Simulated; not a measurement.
## Element substitutions in MgS

The parent structure is MgS in the rock salt structure (space group Fm-3m, No. 225).

Space group Fm-3m (No. 225); a = b = c = 5.182 Å, α = β = γ = 90.00°

| atom | site | symmetry | x | y | z |
|---|---|---|---|---|---|
| S | 4a | m-3m | 0.0000 | 0.0000 | 0.0000 |
| Mg | 4b | m-3m | 0.5000 | 0.5000 | 0.5000 |
(The calculation used a cell of 2 atoms; values per cell refer to that cell.)

Each row replaces one element on all its sites; cell and atoms are relaxed.

Computed with PBEsol (PAW; 420 eV plane waves; scalar-relativistic without spin-orbit coupling).

```tsv
variant	volume per atom	band gap
base	17.39 Å³	2.73 eV
S → Mo	17.96 Å³	zero
S → Cl	24.14 Å³	zero
S → Se	20.23 Å³	1.78 eV
```

No phonon test of stability was made. As relaxed here, MgMo and MgCl are hypothetical phases, not in the database extracts checked. The final runs are not spin-polarised. An odd electron count without spin: MgCl. MgMo has a high density of states at the Fermi level and may be magnetic at this level.
